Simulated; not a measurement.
Structures of equal composition on the (111)B surface of zinc-blende InP (P plane on top): 2x2 In adatom at H3; 2x2 In adatom at T1; 2x2 In adatom at T4. The slabs share one bottom face, and each structure is named by its start. These are constructed structures in small cells; real faces may alloy, dewet or reconstruct in larger ones, and not all known structures of the face are among them. Slabs of about 14 Å, Fermi-Dirac smearing of 0.025 eV. Bottom of the slabs: H caps. Relaxed from the named starts with such symmetry as they have, on meshes of like density; energies extrapolated to zero smearing; spin only where a row says so; no spin-orbit coupling, no U. Brackets mark spin-polarised runs, whose order is one that fits the cell. Where a second, spin-polarised start was run, the lower counts.

The numbers are results of PBE (plane waves to 420 eV, PAW), not measurements.

Task: Put the candidates in order of energy per 1x1 cell, lowest first, for PBE.

Result: 2x2 In adatom at H3 (0.000 eV, a narrow gap of 0.16 eV by band count), 2x2 In adatom at T4 (0.058 eV (3 In–P bonds formed), gap 0.25 eV on the mesh), 2x2 In adatom at T1 (0.307 eV [spin, 1.6 μB a cell], no gap on the mesh)
